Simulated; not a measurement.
Worked example: self-consistent single point of KCaF3 (P4mm, 5 atoms in the cell) in the unnamed code.

Method: PBEsol, default PAW files made with PBE (plane waves; the unnamed code).

```yaml
crystal:
  lattice:
    - [4.46828, 0.00000, 0.00000]
    - [0.00000, 4.46828, 0.00000]
    - [0.00000, 0.00000, 4.46828]
  atoms:
    - { symbol: K, position: [0.50000, 0.50000, 0.51119] }
    - { symbol: Ca, position: [0.00000, 0.00000, 0.00000] }
    - { symbol: F, position: [0.00000, 0.50000, 0.00000] }
    - { symbol: F, position: [0.50000, 0.00000, 0.00000] }
    - { symbol: F, position: [0.00000, 0.00000, 0.50000] }
```

Reference input (self-consistent single point, DFT, PBEsol, plane waves, default PAW files made with PBE): basis.ecutwfc = 420 eV; kpoints.mp_grid.grid = 6 6 6; hamiltonian.xc = pbesol; hamiltonian.pseudopotentials = {kind: paw} (the program's default PAW files); scf.occupations.method = fixed. This run's input differs from it in these lines:

Unnamed-code input:
```diff
@@ -16,3 +16,3 @@
   mp_grid:
-    grid: [6, 6, 6]
+    grid: [9, 9, 9]
 hamiltonian:
```

Output, abridged:

```
SCF iter   1: F=—  HF=-5719.862485 eV  |F-HF|=—  |Δ(HF+E_count)|=         —  Δρ=1.12e-2  dr2=6.99e-2  ethr=1.77e-3  ⟨swp⟩=5.5  Hψ=7672  notcnv=0  defer=174
all-band conjugate gradients solve this SCF's bands
preconditioner: auto → Resta (q_TF=auto, 2.387 Å⁻¹)
SCF iter   2: F=—  HF=-5719.844366 eV  |F-HF|=—  |Δ(HF+E_count)|=   1.81e-2  Δρ=2.88e-3  dr2=3.35e-3  ethr=1.75e-4  ⟨swp⟩=2.3  Hψ=3985  notcnv=0  defer=207
SCF iter   3: F=—  HF=-5719.843545 eV  |F-HF|=—  |Δ(HF+E_count)|=   8.21e-4  Δρ=7.65e-4  dr2=3.18e-4  ethr=8.39e-6  ⟨swp⟩=2.3  Hψ=2976  notcnv=0  defer=219
SCF iter   4: F=—  HF=-5719.843581 eV  |F-HF|=—  |Δ(HF+E_count)|=   3.57e-5  Δρ=1.33e-4  dr2=1.03e-5  ethr=7.94e-7  ⟨swp⟩=2.0  Hψ=3451  notcnv=0  defer=224
SCF iter   5: F=—  HF=-5719.844722 eV  |F-HF|=—  |Δ(HF+E_count)|=   1.14e-3  Δρ=2.18e-5  dr2=2.28e-7  ethr=2.58e-8  ⟨swp⟩=2.0  Hψ=3236  notcnv=0  defer=115
SCF iter   6: F=-5719.844722 eV  HF=-5719.844722 eV  |F-HF|=8.65e-9  |Δ(HF+E_count)|=   3.32e-7  Δρ=3.11e-6  dr2=1.09e-8  ethr=2.50e-10  ⟨swp⟩=11.3  Hψ=11755  notcnv=0
SCF 1 converged in 6 iterations: F = -5719.844722 eV  dr2 = 1.09e-8
Free energy (F): -5719.844722 eV
Internal energy: -5719.844722 eV  (E = F + TS)
E sigma→0 (E₀):  -5719.844722 eV
Fermi energy:    1.119048 eV
--- Forces (eV/Å), atoms counted from 1 ---
  atom   1  K     -0.00000000     0.00000000    -0.00566593
  atom   2  Ca     0.00000000     0.00000000     0.04303535
  atom   3  F      0.00000000     0.00000000    -0.02760684
  atom   4  F      0.00000000     0.00000000    -0.02760684
  atom   5  F     -0.00000000     0.00000000     0.01787177
--- Stress (GPa, compression-positive) ---
       -1.970480       0.000000      -0.000000
        0.000000      -1.970480       0.000000
       -0.000000       0.000000      -1.971712
  P = ⅓ Tr σ = -1.9709 GPa (-19.709 kbar)
  The stress holds the Pulay correction. Without it, at fixed plane waves, as pw.x and ABINIT print it: P = -2.3952 GPa
```

The run converged in 6 iterations. Against the reference run the free energy is nearly the same (within 1 meV/atom), the pressure stays at -1.97 GPa, the largest force stays at 0.043 eV/Å and the gap on the mesh goes from 6.076 to 6.089 eV. That rise is no better convergence: the valence band has its top at the zone corner, which the Γ-centred 6 × 6 × 6 mesh holds and the 9 × 9 × 9 mesh misses.

The starting cell comes from a database of computed structures (which also holds hypothetical and non-ambient phases and stackings), without a prior relaxation at this level. Its lattice was rescaled by up to half a per cent. One atom was moved a little off its site on purpose. The unnamed code's pressure includes its estimate of the finite-basis (Pulay) stress.
